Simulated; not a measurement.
## Migration barriers: interstitial H in beta Si3N4, charge state +1

Defect: interstitial H in beta Si3N4, charge state +1. Calculation: PBE, PAW (plane waves to 420 eV).

Cell of 224 host sites held at the relaxed PBE lattice; the Γ point alone; Fermi-Dirac width 0.01 eV, spin-restricted; finite-size errors left in. No zero-point or tunnelling terms. The charge state is imposed; whether it is stable for some Fermi level was not computed. Sites that were not tried may lie lower.

Barriers: single points on a 2×2×2 k-point mesh shifted by half a step along c at the bands' geometries.

```csv
Route,Start site over the lowest site run (eV),Hop (Å),Forward barrier (eV),Backward barrier (eV),Neighbours at the start,Neighbours at the saddle,Saddle order,"Forward, on the band's own sampling (eV)"
one H atom jumps by itself,0.32,1.88,1.32,1.32,N at 1.04; Si at 2.18 Å,"N at 1.38, N at 1.44; Si at 1.81 Å",first order,1.32
one H atom jumps by itself,0.00,2.06,1.75,1.26,"N at 1.08, N at 1.64 Å","N at 1.36, N at 1.44, N at 2.10; Si at 1.78, Si at 2.15 Å",first order,1.75
```

Paths come from climbing-image nudged elastic band runs. Of the routes that converged and passed our checks, the lowest saddle point lies 1.63 eV above the lowest of the sites run (one H atom jumps by itself); other sites, such as split forms, and other routes may lie lower. 

The whole set of runs took very roughly 17 core-hours.
